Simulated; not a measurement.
The starting structures come from a database of crystals and need not be the phases stable at ambient conditions.

The decay constant κ of evanescent states in the gap governs leakage through a thin film.

Consider the following.

```yaml
crystal:
  lattice:
    - [3.49990, 0.00000, 0.00000]
    - [-1.74995, 3.03100, 0.00000]
    - [0.00000, 0.00000, 13.74279]
  atoms:
    - { symbol: Te, position: [0.33333, 0.66667, 0.88284] }
    - { symbol: Te, position: [0.66667, 0.33333, 0.11716] }
    - { symbol: Te, position: [0.66667, 0.33333, 0.38284] }
    - { symbol: Te, position: [0.33333, 0.66667, 0.61716] }
    - { symbol: W, position: [0.33333, 0.66667, 0.25000] }
    - { symbol: W, position: [0.66667, 0.33333, 0.75000] }
```

The cell was relaxed by PBE-D3(BJ); by PBEsol it stands under a pressure of -0.7 GPa.

Transport runs along the normal of the first two printed cell vectors, the (001) plane of the conventional cell.

The gap is the functional's own, uncorrected, and κ follows it; spin-orbit coupling is left out. Mid-gap means the computed energy nearest the middle.

**Question.** Give the band gap and the smallest decay constant κ at mid-gap that the program with PBEsol yields.

**Answer.** Gap 0.75 eV on a 12×12×4 mesh; κ = 0.146 1/Å, at (0.333, 0.333) of the in-plane reciprocal vectors. At the zone centre the slowest state has κ = 0.46 1/Å.
